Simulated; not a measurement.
Start from CuI in the zinc blende structure (space group F-43m, No. 216; a = 5.939 Å).

Perturbation: cell and atoms relaxed at a pressure of 4.5 GPa.

Levels (PAW): PBEsol (420 eV, spin-orbit coupling left out); HSE06+SOC (420 eV, spin-orbit coupling included).

The geometry is relaxed with PBEsol.

* **PBEsol lowest conduction level above the VBM at special points**: Γ 1.40 eV; L 2.17 eV; X 2.31 eV
* **PBEsol valence-band top at Γ**: 0.00, 0.00, 0.00 eV

With HSE06+SOC at the same geometry, the lowest conduction level above the VBM at special points goes from Γ 1.40 eV; L 2.17 eV; X 2.31 eV to Γ 2.70 eV; L 3.38 eV; X 3.24 eV; the valence-band top at Γ (three highest Kramers pairs, from the VBM) goes from 0.00, 0.00, 0.00 eV to 0.00, 0.00, -0.72 eV. The threefold valence maximum splits by Δso ≈ 0.72 eV.

Single points use the geometry relaxed with PBEsol. The spin-orbit shifts are approximate. With I present, leaving out spin-orbit coupling can change the band edges. The levels and masses belong to the bands next to the band gap. Load acts through the strain it causes; cell and atoms are relaxed under it. No phonon test of stability was made. Tetrahedral semiconductors of this kind turn to denser phases somewhere between about 1 and 50 GPa; those were not computed, so compressed cells here can lie past the real transition. The runs without spin-orbit coupling are not spin-polarised.
